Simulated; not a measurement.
Start from LuI3 in the ReO3 type structure (space group Pm-3m, No. 221; a = 5.844 Å; a hypothetical phase, not in the database extracts checked). Axes: x, y, z lie along the cube axes.

Computed with PBEsol, without spin-orbit coupling.

One thing is altered: biaxial strain −2.77 %, plane normal [111], relaxed out of plane (Cartesian); in-plane vectors clamped, the third vector and the atoms free.

Problem. Predict the new electron mass.

Solution. The electron mass amounts to 0.37 mₑ out of plane, 0.41 mₑ in plane (at Γ).

Problem. What happens to the out-of-plane strain?

Solution. The out-of-plane strain amounts to +3.21 %.

Problem. What happens to the energy relative to the base?

Solution. The energy rises by 8.5 meV/atom.

With I present, leaving out spin-orbit coupling can change the band edges. The levels and masses belong to the bands next to the band gap. Masses are band curvatures over ±0.01 Å⁻¹ around the edge. No phonon test of stability was made.
